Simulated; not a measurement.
Take HfO2 in the fluorite structure (space group Fm-3m, No. 225; a = 5.098 Å) as the base. Axes: x, y, z lie along the cube axes.

Now apply this change: tensor shear ε_yz = −1.15 % (engineering shear γ = -0.0230), atoms relaxed at fixed cell.

Levels (PAW): PBE (420 eV, scalar-relativistic without spin-orbit coupling); r2SCAN (500 eV, no spin-orbit coupling); HSE06 (420 eV, no spin-orbit coupling); PBE+SOC (420 eV, noncollinear with spin-orbit coupling).

One geometry, relaxed with PBE, under each level:

| level | band gap | lowest conduction level above the VBM at special points | pressure |
|---|---|---|---|
| PBE | 3.75 eV | X 3.75 eV; T 3.75 eV; Γ 3.84 eV; Y₀ 4.22 eV | 0.7 kbar |
| r2SCAN | 4.24 eV | X 4.24 eV; T 4.24 eV; Γ 4.36 eV; Y₀ 4.69 eV | -59.0 kbar |
| HSE06 | ? | ? | – |
| PBE+SOC | 3.75 eV | X 3.75 eV; T 3.75 eV; Γ 3.85 eV; Y₀ 4.21 eV | -1.5 kbar |

Give the withheld HSE06 results.


- HSE06, band gap: 5.34 eV
- HSE06, lowest conduction level above the VBM at special points: X 5.34 eV; T 5.34 eV; Γ 5.51 eV

Single points use the geometry relaxed with PBE. Their cutoffs differ, which shifts pressures a little. HSE06 was sampled on its mesh, a few special points and the semilocal edge points, so its gap is an upper bound. The spin-orbit shifts are approximate. Although Hf is heavy, spin-orbit coupling leaves the PBE gap at 3.75 eV here. The cells carry an imposed strain or load. No phonon test of stability was made. This is not the structure that HfO2 has at room temperature and ambient pressure. Labels are those of the standard path for the cell's own space group.
